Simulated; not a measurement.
Worked example: self-consistent single point of GaAgSe2 (I-42d, 8 atoms in the cell) in the unnamed code.

Computed with PBE (plane waves, PAW; the unnamed code).

```xyz
8
Lattice="-2.9924 2.9924 5.5488 2.9924 -2.9924 5.5488 2.9924 2.9924 -5.5488" Properties=species:S:1:pos:R:3 pbc="T T T"
Ga     2.9924     0.0000     2.7744
Ga     0.0000     0.0000     5.5488
Ag     0.0000     0.0000     0.0000
Ag     0.0000     2.9924     2.7744
Se     1.4962     1.3068     4.1616
Se     4.2992     1.4962     1.3872
Se     1.4962     1.6855    -1.3872
Se    -1.3068     1.4962     6.9361
```

Reference input (self-consistent single point, DFT, PBE, plane waves, default PAW files): kpoints.mp_grid.grid = 3 3 3; hamiltonian.xc = pbe; hamiltonian.pseudopotentials = {kind: paw} (the program's default PAW files); scf.occupations.method = fermi_dirac; scf.occupations.width = 0.05 eV. This run's input differs from it in these lines:

Unnamed-code input:
```diff
@@ -15,3 +15,3 @@
 kpoints:
-  mp_grid: { grid: [3, 3, 3] }
+  mp_grid: { grid: [8, 8, 8] }
 hamiltonian:
```

Output, abridged:

```
SCF iter   1: F=—  HF=-44627.038184 eV  |F-HF|=—  |Δ(HF+E_count)|=         —  Δρ=7.01e-4  dr2=9.71e-4  ethr=1.77e-3  ⟨swp⟩=5.9  Hψ=15171  notcnv=0  defer=9
all-band conjugate gradients solve this SCF's bands
preconditioner: auto → Resta (q_TF=auto, 2.535 Å⁻¹)
SCF iter   2: F=—  HF=-44627.041765 eV  |F-HF|=—  |Δ(HF+E_count)|=   3.58e-3  Δρ=4.21e-4  dr2=2.93e-4  ethr=7.59e-7  ⟨swp⟩=3.0  Hψ=10202  notcnv=0  defer=48
   [... lines left out ...]
SCF iter   4: F=—  HF=-44627.041903 eV  |F-HF|=—  |Δ(HF+E_count)|=   2.33e-5  Δρ=4.95e-5  dr2=3.27e-6  ethr=1.79e-8  ⟨swp⟩=2.0  Hψ=7786  notcnv=0  defer=48
SCF iter   5: F=—  HF=-44627.041906 eV  |F-HF|=—  |Δ(HF+E_count)|=   3.02e-6  Δρ=2.47e-5  dr2=9.19e-7  ethr=2.56e-9  ⟨swp⟩=2.0  Hψ=6254  notcnv=0  defer=48
SCF iter   6: F=—  HF=-44627.041908 eV  |F-HF|=—  |Δ(HF+E_count)|=   1.50e-6  Δρ=1.43e-5  dr2=3.47e-7  ethr=7.18e-10  ⟨swp⟩=2.0  Hψ=6255  notcnv=0  defer=48
SCF iter   7: F=-44627.041908 eV  HF=-44627.041908 eV  |F-HF|=2.65e-8  |Δ(HF+E_count)|=   1.70e-7  Δρ=4.41e-6  dr2=4.05e-8  ethr=7.81e-11  ⟨swp⟩=7.3  Hψ=20366  notcnv=0
SCF 1 converged in 7 iterations: F = -44627.041908 eV  dr2 = 4.05e-8
Free energy (F): -44627.041908 eV
Internal energy: -44627.041791 eV  (E = F + TS)
E sigma→0 (E₀):  -44627.041849 eV
Entropy (-TS):   -0.000117 eV (-0.015 meV/atom)
Fermi energy:    8.048346 eV
--- Forces (eV/Å), atoms counted from 1 ---
  atom   1  Ga     0.00000000     0.00000000     0.00000000
  atom   2  Ga    -0.00000000     0.00000000     0.00000000
  atom   3  Ag    -0.00000000    -0.00000000     0.00000000
  atom   4  Ag    -0.00000000     0.00000000     0.00000000
  atom   5  Se     0.00000000     0.20751245     0.00000000
  atom   6  Se     0.20751245    -0.00000000    -0.00000000
  atom   7  Se     0.00000000    -0.20751245    -0.00000000
  atom   8  Se    -0.20751245     0.00000000     0.00000000
--- Stress (GPa, compression-positive) ---
        2.117845       0.000000      -0.000000
       -0.000000       2.117845       0.000000
       -0.000000       0.000000       1.996369
  P = ⅓ Tr σ = 2.0774 GPa (20.774 kbar)
  The stress holds the Pulay correction. Without it, at fixed plane waves, as pw.x and ABINIT print it: P = 2.0445 GPa
```

The run converged in 7 iterations. Against the reference run the free energy goes down by 3.8 meV/atom, the pressure moves little (2.06 to 2.08 GPa), the largest force goes from 0.188 to 0.208 eV/Å and the gap on the mesh moves little (0.365 to 0.368 eV).

The starting cell comes from a database of computed structures (which also holds hypothetical and non-ambient phases and stackings), without a prior relaxation at this level. The unnamed code's pressure includes its estimate of the finite-basis (Pulay) stress.

Cost on one core of a shared machine: roughly 50 s.
